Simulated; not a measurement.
Band offset of AlN/ZnO (10-10) on ZnO by the potential line-up, from a (10-10) superlattice of 4 layers of AlN and 4 of ZnO (both in the wurtzite type), in-plane lattice that of ZnO strained by -3 %; the cell holds Al8N8Zn8O8. Offsets are the edge of ZnO less that of AlN.

Values marked by level come from PBE (plane waves to 420 eV, PAW); HSE06 (plane waves to 420 eV, PAW); HSE06 with spin-orbit coupling (plane waves to 420 eV, PAW). Geometries and values that name no level are of the first. Values not marked SOC have no spin–orbit coupling; PBE gaps are too small against experiment. Its k-point mesh 8×5×1, Fermi–Dirac width 0.01 eV. HSE06 ran on meshes of its own (5×3×1, 6×4×4, 5×3×3); its edges and gaps are taken over the mesh and over extra points off it, mostly where PBE has its edges.

```tsv
quantity (eV)	AlN	ZnO
valence edge over the bulk's mean potential (HSE06)	2.455	2.160
conduction edge over the same (HSE06)	7.616	4.596
```

In the superlattice the mean electrostatic potential energy in ZnO lies -0.067 eV against that in AlN (PBE).

Problem. Work out the offsets and the type of alignment.

Solution. Valence: 2.160 − (2.455) + (-0.067) = -0.36 eV. Conduction: 4.596 − (7.616) + (-0.067) = -3.09 eV. The junction is type II (staggered).
